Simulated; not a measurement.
Start from BN in the zinc blende structure (space group F-43m, No. 216; a = 3.606 Å). Axes: x, y, z lie along the cube axes.

Structures relaxed with PBEsol, without spin-orbit coupling.

Base:

Simulated powder pattern, Cu Kα1, λ = 1.54056 Å (kinematic, ideal powder, no thermal factors, no anomalous dispersion; the 10 strongest lines at most, above 2 %, up to 2θ = 90°):

```tsv
2θ (°)	I/Imax (%)	hkl
43.43	100	(111)
50.59	4.8	(200)
74.35	37	(220)
```

The change: tensile biaxial strain of 1.50 % in the plane normal to [001], as in epitaxy on a mismatched substrate; the out-of-plane cell vector and the atoms relax.

Problem. How do the reflections move or split?

Solution. 
Simulated powder pattern, Cu Kα1, λ = 1.54056 Å (kinematic, ideal powder, no thermal factors, no anomalous dispersion; the 10 strongest lines at most, above 2 %, up to 2θ = 90°):

```csv
2θ (°),I/Imax (%),hkl
43.09,100,(111)
49.79,3.3,(200)
73.07,13,(202)
74.02,25,(220)
88.77,15,(311)
```

The indices refer to the base's conventional cell; one index is shown for lines that coincide. The space group is now I-4m2 (No. 119).

No phonon test of stability was made.
